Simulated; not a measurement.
# Response to strain in Na2Te

Take Na2Te in the anti-fluorite structure (space group Fm-3m, No. 225; a = 7.246 Å) as the base. Axes: x, y, z lie along the cube axes.

Strains are applied to the cell and any free atomic positions relax; under biaxial strain the out-of-plane vector relaxes too.

Computed with DFT with PBEsol, PAW potentials and a 420 eV plane-wave cutoff, scalar-relativistic without spin-orbit coupling.

```json
[
 {"biaxial strain, plane normal [111], relaxed out of plane (%)": "0", "band gap (eV)": "2.02"},
 {"biaxial strain, plane normal [111], relaxed out of plane (%)": "0.42", "band gap (eV)": "1.99"},
 {"biaxial strain, plane normal [111], relaxed out of plane (%)": "0.83", "band gap (eV)": "1.96"},
 {"biaxial strain, plane normal [111], relaxed out of plane (%)": "1.25", "band gap (eV)": "?"},
 {"biaxial strain, plane normal [111], relaxed out of plane (%)": "1.67", "band gap (eV)": "1.91"},
 {"biaxial strain, plane normal [111], relaxed out of plane (%)": "2.08", "band gap (eV)": "1.88"},
 {"biaxial strain, plane normal [111], relaxed out of plane (%)": "2.5", "band gap (eV)": "1.85"}
]
```

Problem. Fit E_g = E₀ + Dε (ε in %) to the rows shown and predict the withheld row.

Solution. Least squares on the printed values gives E₀ = 2.02 eV, D = -66.9 meV per % of strain (largest residual 0.00 eV); this predicts 1.94 eV, and the run gives 1.93 eV, in agreement.

Spin-orbit coupling, missing from the scalar runs, can matter with Te. Stability against distortions was not tested.
